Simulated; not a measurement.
The reference is Cd in the hcp (Mg type) structure (space group P6_3/mmc, No. 194; a = 3.029 Å, c = 5.759 Å; relaxed with 0.1 eV smearing). Axes: x lies along a and z along c of the hexagonal cell.

The values are results of PBE, without spin-orbit coupling, not measurements.

The change: uniaxial strain ε_xx = −2.00 %, all other strain components held at zero; the atoms relax in the strained cell.

Question: Estimate the effect on the stress.

Answer: The stress (xx, yy, zz, yz, xz, xy; compression positive) amounts to (1.8, 1.0, 0.6, 0.0, 0.0, 0.0) GPa.

Question: How does this affect the largest internal atomic displacement?

Answer: The largest internal atomic displacement is 0.023 Å.

Question: Estimate the effect on the energy relative to the base.

Answer: The energy increases by 2.5 meV/atom.

Whether these cells are dynamically stable was not tested.
